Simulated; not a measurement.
## Ladder of methods for the enthalpy of formation of L1₂ (Cu3Au-type) Pd₃Fe

Reference value: -0.166 ± 0.03 eV/atom (measured, 298 K, copied from a table, unchecked, not corrected to a static lattice; as tabulated in Wang et al. (2021), doi:10.1038/s41598-021-94550-5).

Task: What do LDA, PBE, PBE-D3(BJ), r²SCAN, B3LYP (VWN-RPA form) give, and how far is each from the reference?

Result: 
| level (code) | value (eV/atom) | difference (eV/atom) |
|---|---|---|
| LDA | -0.049 | +0.117 |
| PBE | -0.102 | +0.064 |
| PBE-D3(BJ) | -0.084 | +0.082 |
| r²SCAN | -0.165 | +0.001 |
| B3LYP (VWN-RPA form) | -0.304 | -0.138 |

Within the reference's own bar: r²SCAN.

The measured value isn't corrected to a static lattice, so vibrations enter the comparison. Spin-polarised runs: LDA (parallel moments), PBE (parallel moments), PBE-D3(BJ) (parallel moments), r²SCAN (parallel moments), B3LYP (VWN-RPA form) (parallel moments). These moments are the compound's. The elements are bcc Fe, started with a moment, and fcc Pd, given no starting moment, so a magnetic state of Pd, which some functionals wrongly favour, wasn't tried. Each level is taken at its own relaxed cell. Cutoffs and k meshes differ between the levels. The program's density-functional and Hartree–Fock values are scalar-relativistic unless marked +SOC, with PAW data made under PBE.

Differences are worked out from the printed values.

The program is a code for electronic structure.
